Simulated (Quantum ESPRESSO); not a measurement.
# Variants of one calculation on HfCo₂ (Fd-3m, 6 atoms in the cell)

```
CELL_PARAMETERS angstrom
      0.00000     3.47818     3.47818
      3.47818     0.00000     3.47818
      3.47818     3.47818     0.00000
ATOMIC_POSITIONS crystal
  Hf 0.50000 0.50000 0.50000
  Hf 0.75000 0.75000 0.75000
  Co 0.12500 0.12500 0.12500
  Co 0.62500 0.12500 0.12500
  Co 0.12500 0.12500 0.62500
  Co 0.12500 0.62500 0.12500
```
Moments meant for the start (each program seeds them in its own way; μB, in the order of the atoms Hf Hf Co Co Co Co): 1.0 1.0 3.0 3.0 3.0 3.0.

Base run A: PBEsol, PSlibrary PAW (PBE) pseudopotentials run with Quantum ESPRESSO, self-consistent single point.

Its settings: ecutwfc = 55 Ry; ecutrho = 330 Ry; occupations = smearing; smearing = marzari-vanderbilt; degauss = 0.0073499 Ry; nspin = 2; input_dft = pbesol; potentials = {Hf: Hf.pbe-spn-kjpaw_psl.1.0.0.UPF, Co: Co.pbe-n-kjpaw_psl.1.0.0.UPF}; K_POINTS = automatic 5 5 5 0 0 0; conv_thr = 1e-10 Ry; mixing_beta = 0.4.

The starting cell comes from a database of computed structures (which also holds hypothetical and non-ambient phases and stackings), without a prior relaxation at this level. Its lattice was rescaled by a random factor within 2.5 % of one. The magnetic order is the one reached from the typed start; others were not searched systematically. In the base run, with a pressure of about -14 GPa the cell is away from its equilibrium volume at this level.

ΔF is the free energy per atom less that of run A. A dash stands where there is no value to compare (another energy zero or no entropy term, no result, no spin, no clean gap, or a mesh too coarse for one). Total energies depend on the potentials, the functional and any Hubbard or dispersion term, so they are compared only between runs that share all of them.

Run A gave: pressure (GPa) -14.22; size of the net moment (μB/atom) 0.48; k-points 10.

Runs:
- B: K_POINTS: automatic 5 5 5 0 0 0 → automatic 4 4 4 0 0 0
- C: input_dft: pbesol → rvv10 [rVV10]
- D: vdw_corr: default → grimme-d3; dftd3_version: default → 4; dftd3_threebody: default → false [PBEsol-D3(BJ)]
- E: ecutwfc: 55 Ry → 72 Ry; ecutrho: 330 Ry → 432 Ry
- F: degauss: 0.0073499 Ry → 0.000146997 Ry
- G: degauss: 0.0073499 Ry → 0.0147 Ry
- H: nbnd: default → 46
- I: K_POINTS: automatic 5 5 5 0 0 0 → automatic 5 5 5 1 1 1
- J: mixing_beta: 0.4 → 0.2; mixing_mode: default → plain
- K: input_dft: pbesol → vdw-df2-b86r [rev-vdW-DF2]
- L: diagonalization: default → rmm-davidson

Question: What does run I change against A?

Answer: The free energy goes up by 1.7 meV/atom, the pressure goes from -14.22 to -14.39 GPa and the size of the net moment moves little (0.48 to 0.46 μB/atom).

Question: What does run B change against A?

Answer: The free energy rises by 2.2 meV/atom, the pressure goes from -14.22 to -15.00 GPa and the size of the net moment goes from 0.48 to 0.41 μB/atom.

```json
[
 {"run": "A", "ΔF (meV/atom)": "0.00", "pressure (GPa)": "-14.22", "size of the net moment (μB/atom)": "0.48", "k-points": "10"},
 {"run": "B", "ΔF (meV/atom)": "2.2", "pressure (GPa)": "-15.00", "size of the net moment (μB/atom)": "0.41", "k-points": "8"},
 {"run": "C", "ΔF (meV/atom)": "–", "pressure (GPa)": "-4.57", "size of the net moment (μB/atom)": "0.47", "k-points": "10"},
 {"run": "D", "ΔF (meV/atom)": "–", "pressure (GPa)": "-19.33", "size of the net moment (μB/atom)": "0.48", "k-points": "10"},
 {"run": "E", "ΔF (meV/atom)": "-5.5", "pressure (GPa)": "-13.97", "size of the net moment (μB/atom)": "0.48", "k-points": "10"},
 {"run": "F", "ΔF (meV/atom)": "0.78", "pressure (GPa)": "-13.98", "size of the net moment (μB/atom)": "0.50", "k-points": "10"},
 {"run": "G", "ΔF (meV/atom)": "-0.17", "pressure (GPa)": "-14.23", "size of the net moment (μB/atom)": "0.49", "k-points": "10"},
 {"run": "H", "ΔF (meV/atom)": "0.00", "pressure (GPa)": "-14.22", "size of the net moment (μB/atom)": "0.48", "k-points": "10"},
 {"run": "I", "ΔF (meV/atom)": "1.70", "pressure (GPa)": "-14.39", "size of the net moment (μB/atom)": "0.46", "k-points": "19"},
 {"run": "J", "ΔF (meV/atom)": "0.00", "pressure (GPa)": "-14.22", "size of the net moment (μB/atom)": "0.48", "k-points": "10"},
 {"run": "K", "ΔF (meV/atom)": "–", "pressure (GPa)": "-11.46", "size of the net moment (μB/atom)": "0.44", "k-points": "10"},
 {"run": "L", "ΔF (meV/atom)": "0.00", "pressure (GPa)": "-14.22", "size of the net moment (μB/atom)": "0.48", "k-points": "10"}
]
```
